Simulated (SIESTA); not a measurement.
## A short convergence ladder for WSi₂ (I4/mmm, 3 atoms in the cell)

```
CELL_PARAMETERS angstrom
     -1.60018     1.60018     3.90326
      1.60018    -1.60018     3.90326
      1.60018     1.60018    -3.90326
ATOMIC_POSITIONS crystal
  Si 0.66500 0.66500 0.00000
  Si 0.33500 0.33500 0.00000
  W  0.00000 0.00000 0.00000
```

Base method: GGA PBE, numerical atomic orbitals DZP, PseudoDojo PBE standard norm-conserving potentials (rewritten from UPF to PSML) (SIESTA 5.4.2).

Base settings: XC.functional = GGA; XC.authors = PBE; potentials = PseudoDojo PBE standard; PAO.BasisSize = DZP; PAO.EnergyShift = 0.005 Ry; MeshCutoff = 350 Ry; kgrid.MonkhorstPack = 7 7 7; OccupationFunction = MP; OccupationMPOrder = 0; ElectronicTemperature = 1160.45 K.

Core times come from one kind of shared machine, to one figure; runs under 30 s give none.

**The force threshold of a relaxation**

On WSi2 (I4mm, 3 atoms in the cell): one atom moved by 0.15 angstrom.

In this ladder: MD.TypeOfRun = CG; MD.Steps = 40.

The mesh stays at the base's, so the ladder's end is converged at best in this setting alone.

Only quantities that move along the ladder and can be compared are tabulated.

| MD.MaxForceTol | largest force left (eV/Å) | relaxation steps | core time / last (rough) |
|---|---|---|---|
| 0.2 eV/Ang | 0.0116 | 6 | 0.7 |
| 0.1 eV/Ang | 0.0116 | 6 | 0.7 |
| 0.05 eV/Ang | 0.0116 | 6 | 0.7 |
| 0.02 eV/Ang | 0.0116 | 6 | 0.6 |
| 0.005 eV/Ang | 0.0032 | 8 | 0.9 |
| 0.001 eV/Ang | 0.0008 | 10 | 1 |

Coarsest MD.MaxForceTol that holds the largest force left within 0.01 eV/Å of the last step, with all finer ones: 0.005 eV/Ang; the step before is off by 0.011 eV/Å.

On the base run: the starting cell has typed, rounded lattice constants, without a prior relaxation at this level. Its lattice was rescaled by up to half a per cent. Spin polarisation is off. Values carry the incompleteness of an atom-centred basis. In the base run, with a pressure of about 7 GPa the cell is away from its equilibrium volume at this level.
